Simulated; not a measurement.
By PBEsol, the system below comes out a metal.

Without scattering a metal conducts by its projected Fermi surface.

Given:

```yaml
crystal:
  lattice:
    - [2.76639, 0.00000, 0.00000]
    - [-1.38320, 2.39576, 0.00000]
    - [0.00000, 0.00000, 8.67068]
  atoms:
    - { symbol: Re, position: [0.00000, 0.00000, 0.00000] }
    - { symbol: Re, position: [0.00000, 0.00000, 0.50000] }
    - { symbol: Re, position: [0.33333, 0.66667, 0.25000] }
    - { symbol: Re, position: [0.66667, 0.33333, 0.75000] }
```

Space group of this cell: P6_3/mmc. The cell is strained (lengths along the current scaled by 0.97, ions clamped); by PBEsol its mean pressure is 5.3 GPa.

The current flows along the normal of the first two printed cell vectors, the (001) (indices of the unstrained crystal) plane of the conventional cell. No spin-orbit coupling; the value is a mean over 0.1 eV about the Fermi level.

Problem. Compute, with PBEsol run with an electronic-structure code, the ballistic conductance per area.

Solution. 0.92 × 10¹⁵ S/m² for both spins.
